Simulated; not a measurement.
# Ba: response to strain

The parent structure is Ba in the bcc (W type) structure (space group Im-3m, No. 229; a = 4.8819 Å; relaxed with 0.1 eV smearing). Axes: x, y, z lie along the cube axes.

Strains are applied to the cell and any free atomic positions relax; under biaxial strain the out-of-plane vector relaxes too.

Method: PBEsol (plane waves to 420 eV, PAW, no spin-orbit coupling).

Notes on the quantities. energy relative to the base: free energy F.

```csv
"biaxial strain, plane normal [001], relaxed out of plane (%)",energy relative to the base (meV/atom)
0,0.0
0.5,0.1
1,?
1.5,0.9
2,1.6
2.5,2.6
3,3.7
```

**Question.** Fit ΔE = Aε² + Bε³ (ε in %) to the rows shown and predict the withheld row.

**Answer.** Least squares on the printed values gives A = 0.394 and B = 0.0064 meV/atom (largest residual 0.0 meV/atom); this predicts 0.4 meV/atom, and the run gives 0.4 meV/atom, in agreement.

Whether these cells are dynamically stable was not tested.

The program is an electronic-structure code.
